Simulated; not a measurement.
Point defect F on the Se site (broken-bond start) in zinc-blende ZnSe

The numbers are results of PBE, PAW (plane waves to 420 eV), not measurements. A supercell of 64 sites (2×2×2 repeats of a cell of 8 atoms) was used; the energies come from a 2×2×2 shifted sampling of its zone. Sites at the start: the Se site; started 0.95 Å off site, one bond broken. Charged cells carry a point-charge image correction with potential alignment at far atoms. Dielectric constants: PBE linear response of the host. Host gap at this level: 1.15 eV. A cell of this size leaves errors of a few tenths of an eV. PBE underestimates the host's gap, which shifts levels and can delocalise carriers. Spin–orbit coupling is left out. Each state is the lowest found from its start.

Formation energies E_f are given with the Fermi level at the valence-band maximum. Chemical conditions: Se-rich (Δμ(Se) = 0.00 eV, Δμ(F) = -2.73 eV, bounded by ZnF2 (P4_2/mnm); only phases computed here count, gases as isolated molecules at 0 K); Zn-rich (Δμ(Se) = -1.43 eV, Δμ(F) = -3.44 eV, bounded by ZnF2 (P4_2/mnm); only phases computed here count, gases as isolated molecules at 0 K). Reference phases: F: F2 molecule in a box, Se: trigonal Se.

Charges with a result: +1, 0, −1. Others weren't obtained, and one of them could lie lower, also by skipping a charge.

```tsv
charge	moment (μB)	largest move off a lattice site (Å)	image correction with alignment (eV)	E_f, Se-rich (eV)	E_f, Zn-rich (eV)
+1	not spin-polarised	0.68	-0.02	0.78	0.06
0*	fractional	0.51	–	–	–
−1†	not spin-polarised	1.12	0.29	–	–
```

* At this level the carrier isn't localised at the defect: at charge 0 electrons occupy the conduction band. Such a state is shallow or no state of the defect, and this cell gives it no level.

† Not settled in this cell, so no level is given: charge −1: level within 0.1 eV of a band edge or past it.

No other site or start that was run ended lower by more than 0.1 eV.

Flagged in the runs: a strain field that reaches the edge of the cell.
